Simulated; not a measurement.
Unnamed-code run on KHgF3 (Cmm2, 5 atoms in the cell): self-consistent single point.

Level of theory: LDA (PW92), default PAW files made with PBE (plane waves; the unnamed code).

The change in words: lattice scaled by 0.98; basis.ecutwfc: 30.9 Ry → 41.5 Ry. Reference geometry:
```
CELL_PARAMETERS angstrom
      3.19236    -3.19847     0.00000
      3.19236     3.19847     0.00000
      0.00000     0.00000     4.51082
ATOMIC_POSITIONS crystal
  K  0.00000 0.00000 0.51108
  Hg 0.50000 0.50000 0.00000
  F  0.00000 0.50000 0.00000
  F  0.50000 0.00000 0.00000
  F  0.50000 0.50000 0.50000
```

Reference input (self-consistent single point, DFT, LDA (PW92), plane waves, default PAW files made with PBE): basis.ecutwfc = 30.9 Ry; kpoints.mp_grid.grid = 5 5 5; hamiltonian.xc = lda; hamiltonian.pseudopotentials = {kind: paw} (the program's default PAW files); scf.occupations.method = fixed. This run's input differs from it in these lines:

Unnamed-code input:
```diff
@@ -3,5 +3,5 @@
   lattice:
-    - [3.192359, -3.198471, 0.000000]
-    - [3.192359, 3.198471, 0.000000]
-    - [0.000000, 0.000000, 4.510817]
+    - [3.128512, -3.134502, 0.000000]
+    - [3.128512, 3.134502, 0.000000]
+    - [0.000000, 0.000000, 4.420601]
   atoms:
@@ -13,3 +13,3 @@
 basis:
-  ecutwfc: 30.9 Ry
+  ecutwfc: 41.5 Ry
 kpoints:
```

Output (repeated stretches shortened):

```
SCF iter   1: F=—  HF=-17401.166125 eV  |F-HF|=—  |Δ(HF+E_count)|=         —  Δρ=1.75e-2  dr2=1.97e-1  ethr=1.77e-3  ⟨swp⟩=5.0  Hψ=2908  notcnv=0  defer=67
all-band conjugate gradients solve this SCF's bands
preconditioner: auto → Resta (q_TF=auto, 2.489 Å⁻¹)
SCF iter   2: F=—  HF=-17401.114410 eV  |F-HF|=—  |Δ(HF+E_count)|=   5.17e-2  Δρ=5.43e-3  dr2=9.46e-3  ethr=3.95e-4  ⟨swp⟩=2.2  Hψ=1595  notcnv=0  defer=79
   [... lines left out ...]
SCF iter   5: F=—  HF=-17401.111005 eV  |F-HF|=—  |Δ(HF+E_count)|=   9.46e-5  Δρ=1.32e-4  dr2=1.94e-5  ethr=7.76e-7  ⟨swp⟩=3.0  Hψ=1520  notcnv=0  defer=27
SCF iter   6: F=—  HF=-17401.111015 eV  |F-HF|=—  |Δ(HF+E_count)|=   9.29e-6  Δρ=9.37e-5  dr2=5.38e-6  ethr=3.87e-8  ⟨swp⟩=2.0  Hψ=1244  notcnv=0  defer=27
SCF iter   7: F=—  HF=-17401.111013 eV  |F-HF|=—  |Δ(HF+E_count)|=   1.12e-6  Δρ=2.44e-5  dr2=4.67e-7  ethr=1.08e-8  ⟨swp⟩=2.0  Hψ=1300  notcnv=0  defer=27
SCF iter   8: F=-17401.111013 eV  HF=-17401.111013 eV  |F-HF|=1.30e-8  |Δ(HF+E_count)|=   8.19e-8  Δρ=6.15e-6  dr2=4.56e-8  ethr=2.00e-10  ⟨swp⟩=9.6  Hψ=3808  notcnv=0
SCF 1 converged in 8 iterations: F = -17401.111013 eV  dr2 = 4.56e-8
Free energy (F): -17401.111013 eV
Internal energy: -17401.111013 eV  (E = F + TS)
E sigma→0 (E₀):  -17401.111013 eV
Fermi energy:    4.946767 eV
--- Forces (eV/Å), atoms counted from 1 ---
  atom   1  K      0.00000000     0.00000000     0.00645219
  atom   2  Hg     0.00000000     0.00000000     0.03310466
  atom   3  F      0.00000000    -0.00000000    -0.02328999
  atom   4  F      0.00000000    -0.00000000    -0.02328999
  atom   5  F      0.00000000     0.00000000     0.00701065
--- Stress (GPa, compression-positive) ---
        0.434428       0.000000      -0.000000
        0.000000       0.418243       0.000000
       -0.000000       0.000000       0.564144
  P = ⅓ Tr σ = 0.4723 GPa (4.723 kbar)
  The stress holds the Pulay correction. Without it, at fixed plane waves, as pw.x and ABINIT print it: P = 0.4634 GPa
```

The run converged in 8 iterations. Against the reference run the free energy drops by 15.2 meV/atom, the pressure goes from -3.23 to 0.47 GPa, the largest force moves little (0.030 to 0.033 eV/Å) and the gap on the mesh goes from 0.556 to 0.515 eV.

The starting cell comes from a database of computed structures (which also holds hypothetical and non-ambient phases and stackings), without a prior relaxation at this level. Its lattice was rescaled by up to half a per cent. One atom was moved a little off its site on purpose. For this run, on top of that: lattice scaled by 0.98. Spin-orbit coupling is off. The unnamed code's pressure includes its estimate of the finite-basis (Pulay) stress.
